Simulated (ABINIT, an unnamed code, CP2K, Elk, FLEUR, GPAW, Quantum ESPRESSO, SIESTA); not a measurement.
# Code comparison for Na₂S (Fm-3m, 3 atoms in the cell)

Self-consistent single point, at a second geometry (lattice scaled by 0.98). First geometry:

```yaml
crystal:
  lattice:
    - [0.00000, 3.33213, 3.33213]
    - [3.33213, 0.00000, 3.33213]
    - [3.33213, 3.33213, 0.00000]
  atoms:
    - { symbol: Na, position: [0.25000, 0.25000, 0.25000] }
    - { symbol: Na, position: [0.75000, 0.75000, 0.75000] }
    - { symbol: S, position: [0.00000, 0.00000, 0.00000] }
```

Shared settings, as the unnamed code writes them: kpoints.mp_grid.grid = 6 6 6; scf.occupations.method = fermi_dirac; scf.occupations.width = 0.02 eV. Potentials and cutoffs stand in the table.

```json
[
 {"code": "SIESTA", "model": "GGA PBE, numerical atomic orbitals DZP, PseudoDojo PBE standard norm-conserving potentials (rewritten from UPF to PSML)", "ΔF from the first geometry (meV/atom)": "-10.0", "pressure (GPa)": "-0.23", "gap on the mesh (eV)": "2.523", "cutoff": "grid 400 Ry"},
 {"code": "ABINIT", "model": "PBE, norm-conserving pseudopotentials (PseudoDojo nc-sr-05 PBE standard)", "ΔF from the first geometry (meV/atom)": "-2.9", "pressure (GPa)": "0.53", "gap on the mesh (eV)": "2.499", "cutoff": "44 Ha"},
 {"code": "Quantum ESPRESSO", "model": "PBE, GBRV 1.5 ultrasoft (PBE) pseudopotentials", "ΔF from the first geometry (meV/atom)": "-2.2", "pressure (GPa)": "0.61", "gap on the mesh (eV)": "2.501", "cutoff": "40 Ry"},
 {"code": "unnamed code", "model": "PBE, default PAW files", "ΔF from the first geometry (meV/atom)": "-3.2", "pressure (GPa)": "0.49", "gap on the mesh (eV)": "2.503", "cutoff": "default"},
 {"code": "CP2K", "model": "PBE, GPW, DZVP-MOLOPT-SR-GTH basis, GTH-PBE potentials (GTH_POTENTIALS)", "ΔF from the first geometry (meV/atom)": "-2.0", "pressure (GPa)": "0.65", "gap on the mesh (eV)": "2.436", "cutoff": "grid 950 Ry"},
 {"code": "GPAW", "model": "PBE, GPAW PAW datasets PBE (gpaw-data 1.0.1)", "ΔF from the first geometry (meV/atom)": "-3.3", "pressure (GPa)": "0.46", "gap on the mesh (eV)": "2.511", "cutoff": "800 eV"},
 {"code": "Elk", "model": "PBE, all-electron FP-LAPW, Elk's shipped species files, APW+lo basis with extra local orbitals", "ΔF from the first geometry (meV/atom)": "-2.3", "pressure (GPa)": "–", "gap on the mesh (eV)": "2.496", "cutoff": "rgkmax 8"},
 {"code": "FLEUR", "model": "PBE, all-electron FLAPW (FLEUR), scalar-relativistic valence", "ΔF from the first geometry (meV/atom)": "-2.6", "pressure (GPa)": "–", "gap on the mesh (eV)": "2.534", "cutoff": "Kmax 4 1/bohr"}
]
```

A dash marks a value that a program does not give, or that is left out as unsure.

Gaps are read on the mesh.

The spread over the programs that give each value: ΔF from the first geometry within 8.0 meV/atom; pressure within 0.88 GPa; gap on the mesh within 0.098 eV.

SIESTA and CP2K use small atom-centred bases, whose incompleteness enters pressures, forces and empty levels differently from a plane-wave cutoff. Elk and FLEUR treat all electrons, but the usual bases taken here (sphere radii, linearisation, local orbitals, empty states) were not tested for convergence, so the values are no reference for the others. The unnamed code's pressure is given at a fixed set of plane waves, as the other plane-wave codes print theirs.

The starting cell has typed, rounded lattice constants, without a prior relaxation at this level. Its lattice was rescaled by a random factor within 2.5 % of one. For this run, on top of that: lattice scaled by 0.98.

Keys are those of the unnamed code.
